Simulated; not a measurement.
Start of a relaxation of Mg-slab on GaN-ML (a run towards one local minimum of the spacing) (with Ga/N of the lower layer towards Mg of the upper; GaN-ML a predicted or substrate-bound sheet, here free; layers strained to one cell):

```
CELL_PARAMETERS angstrom
      3.20705     0.00000     0.00000
     -1.60352     2.77738     0.00000
      0.00000     0.00000    28.78000
ATOMIC_POSITIONS crystal
  Ga 0.33333 0.66667 0.31272
  N  0.66666 0.33333 0.31272
  Mg 0.33333 0.66667 0.42043
  Mg 0.00000 0.00000 0.50938
  Mg 0.33333 0.66667 0.59833
  Mg 0.00000 0.00000 0.68728
```

Calculation: PBE (plane waves to 420 eV, PAW). No spin–orbit coupling. Its k-point mesh 15×15×1, Fermi–Dirac width 0.05 eV. A dipole correction is on.

Without a dispersion term the force test is met over a range of spacings. Held fixed: the whole cell; x and y of atoms 5, 6 are held; free forces relaxed under 0.012 eV/Å.

### Question
What does it relax into, and how much energy is released?

### Answer
The energy falls by 0.112 eV, and the end has space group P3m1, which the start had and the run cannot lower; the largest move of an atom within the cell is 0.608 Å (N2).

```
CELL_PARAMETERS angstrom
      3.20705     0.00000     0.00000
     -1.60352     2.77738     0.00000
      0.00000     0.00000    28.78000
ATOMIC_POSITIONS crystal
  Ga 0.33333 0.66667 0.29238
  N  0.66667 0.33333 0.29158
  Mg 0.33333 0.66667 0.42803
  Mg 0.00000 0.00000 0.51916
  Mg 0.33333 0.66667 0.60925
  Mg 0.00000 0.00000 0.70046
```
